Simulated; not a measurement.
Convergence study of the k-point mesh at a smearing width of 0.3 eV for Hf (P-3m1, 2 atoms in the cell)

```
CELL_PARAMETERS angstrom
      1.60298    -2.77643     0.00000
      1.60298     2.77643     0.00000
      0.00000     0.00000     5.07525
ATOMIC_POSITIONS crystal
  Hf 0.33333 0.66667 0.25985
  Hf 0.66667 0.33333 0.75000
```

Computed with PBE, PAW files (plane waves).

Base settings: basis.ecutwfc = 420 eV; kpoints.mp_grid.grid = 12 12 7; hamiltonian.xc = pbe; hamiltonian.pseudopotentials = {kind: paw} (the program's default PAW files); scf.occupations.method = fermi_dirac; scf.occupations.width = 0.1 eV.

In this ladder: scf.occupations.width = 0.3 eV.

Only quantities that move along the ladder and can be compared are tabulated.

The count of work is k-points × plane waves × bands × iterations; it is no time. 

The starting cell has typed, rounded lattice constants, without a prior relaxation at this level. Its lattice was rescaled by up to half a per cent. One atom was moved a little off its site on purpose. The program's pressure includes its estimate of the finite-basis (Pulay) stress.

```tsv
kpoints.mp_grid.grid	free energy less the last step's (meV/atom)	pressure (GPa)	largest difference of a force vector from the last step's (eV/Å)	count of work / last
4 4 3	5.44	1.31	0.014	0.0077
5 5 3	-6.59	0.78	0.005	0.010
6 6 4	1.38	0.98	0.000	0.020
7 7 4	0.17	0.97	0.001	0.024
9 9 5	0.11	0.98	0.000	0.043
11 11 6	-0.06	0.97	0.000	0.071
13 13 7	0.01	0.97	0.000	0.11
16 16 9	0.00	0.97	0.000	0.20
19 19 11	0.00	0.97	0.000	0.33
23 23 13	0.00	0.97	0.000	0.56
28 28 16	0.00	0.97	0.000	1.0
```

Coarsest kpoints.mp_grid.grid that holds the free energy within 0.5 meV/atom of the last step, with all finer ones: 7 7 4, at 0.024 of the last step's count of work; the step before is off by 1.4 meV/atom.

Coarsest kpoints.mp_grid.grid that holds the forces within 0.01 eV/Å of the last step, with all finer ones: 5 5 3, at 0.010 of the last step's count of work; the step before is off by 0.014 eV/Å.

Coarsest kpoints.mp_grid.grid that holds the pressure within 0.05 GPa of the last step, with all finer ones: 6 6 4, at 0.020 of the last step's count of work; the step before is off by 0.19 GPa.

Keys are those of the program.
